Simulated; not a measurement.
## KNbO3: tensor shear ε_xy = +0.93 %

Take KNbO3 (space group P4mm, No. 99; a = 3.9753 Å, c = 4.1075 Å) as the base. Axes: x, y, z lie along a, b, c of the conventional cell.

Modification: a pure shear with ε_xy = ε_yx = 0.0093; the atoms relax in the strained cell.

Computed with Kohn–Sham DFT with the r2SCAN functional, run with PAW and 500 eV plane waves, no spin-orbit coupling. Γ-centred 8×8×8 mesh, Fermi–Dirac width 0.05 eV.

- Volume per atom: 12.98 Å³ (base 12.98 Å³)
- Space group: Cmm2 (No. 35) (base P4mm (No. 99))
- Shortest interatomic distance: 1.845 Å (base 1.845 Å)
- Energy relative to the base (free energy F): +1.4 meV/atom
- Band gap: 2.00 eV (base 2.00 eV)
- Gap character: indirect, T → Γ
- Smallest direct gap: 2.83 eV (base 2.90 eV)
- Stress (xx, yy, zz, yz, xz, xy; compression positive): (0.02, 0.02, 0.00, 0.00, 0.00, -1.85) GPa

Final structure:

```yaml
crystal:
  lattice:
    - [3.97534, 0.03697, 0.00000]
    - [0.03697, 3.97534, 0.00000]
    - [0.00000, 0.00000, 4.10753]
  atoms:
    - { symbol: Nb, position: [0.50000, 0.50000, 0.45237] }
    - { symbol: K, position: [0.00000, 0.00000, 0.93526] }
    - { symbol: O, position: [0.50000, 0.50000, 0.90159] }
    - { symbol: O, position: [0.50000, 0.00000, 0.40839] }
    - { symbol: O, position: [0.00000, 0.50000, 0.40839] }
```

Cost of the whole job for the changed cell (relaxation, final SCF and bands): about 110 core-seconds (a rough figure).

Whether these cells are dynamically stable was not tested. This is not the structure that KNbO3 has at room temperature and ambient pressure. k-point labels follow each cell's own Brillouin zone.
